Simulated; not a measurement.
A run: TaN with a change (N → As); PBE, no spin-orbit coupling, earlier PAW set.

Input:

Input:
```yaml
crystal:
  lattice:
    - [3.4143755779, 0, 0]
    - [-1.7071877889, 2.9569359885, 0]
    - [0, 0, 3.4836949981]
  atoms:
    - { symbol: Ta, position: [0, 0, 0.5] }
    - { symbol: As, position: [0.3333333333, 0.6666666667, 0] }
basis: { ecutwfc: 420, ecutrho_ratio: 4, xc_grid: 2, fft_grid_basis: typed }
kpoints: { mp_grid: { grid: [16, 16, 13] } }
hamiltonian:
  xc: pbe
  dispersion: none
  pseudopotentials: { paw: { folder: ./paw }, kind: paw }
scf: { occupations: { method: fermi_dirac, width: 0.05 }, convergence: { dr2_threshold: 0.0000000002 } }
output: { forces: true, stress: true }
checkpoint: { write: state.ck, write_every: 1000 }
```

Output (explanatory and most iteration lines left out):

```
Pseudopotential: Ta, paw, valence charge 13
Pseudopotential: As, paw, valence charge 15
Crystal: 2 atoms, lattice volume = 35.172 Å³
Basis set: ecut = 420 eV, 671 PW (Γ), exchange–correlation on 48×48×48 points (8 copies of the dense FFT grid, shifted against one another)
Bands: 18, of which v1, the nominal top of the filled ones, is band 14 counted from 1 (13 counted from 0)
Symmetry: 12 space group operations
Space group: P-6m2 (ITA 187), of the structure as read, at distance tolerance 3.3e-5 Å
k-points: 210 of 3328 (time reversal used)
Functional: x = pbe(κ = 0.804, μ = 0.2195149727645171), c = pbe(β = 0.06672455060314922)
SCF iter   1: F=—  HF=-14790.673898 eV  |F-HF|=—  |Δ(HF+E_count)|=         —  Δρ=4.21e-2  dr2=6.94e-1  ethr=3.10e-3  ⟨swp⟩=5.4  Hψ=15839  notcnv=0
SCF iter   2: F=—  HF=-14790.559229 eV  |F-HF|=—  |Δ(HF+E_count)|=   1.15e-1  Δρ=2.64e-2  dr2=3.06e-1  ethr=2.48e-3  ⟨swp⟩=2.0  Hψ=6270  notcnv=0
SCF 1 converged in 8 iterations: F = -14790.467162 eV  dr2 = 5.22e-11
SCF converged after 8 iterations
Free energy (F): -14790.467162 eV
Internal energy: -14790.464956 eV  (E = F + TS)
E sigma→0 (E₀):  -14790.466059 eV
Entropy (-TS):   -0.002206 eV (-1.103 meV/atom)
Fermi energy:    16.262979 eV
--- Forces (eV/Å), atoms counted from 1 ---
  atom   1  Ta    -0.00000000     0.00000000     0.00000000
  atom   2  As    -0.00000000     0.00000000     0.00000000
--- Stress (GPa, compression-positive) ---
       -0.005065       0.000000       0.000000
        0.000000      -0.005065       0.000000
        0.000000       0.000000      -0.006319
  P = ⅓ Tr σ = -0.0055 GPa (-0.055 kbar)
```

With Ta present, leaving out spin-orbit coupling can change the band edges. No phonon test of stability was made. The final runs are not spin-polarised. The cell was made from TaN by this change: N → As; the result is a hypothetical phase, not in the database extracts checked.
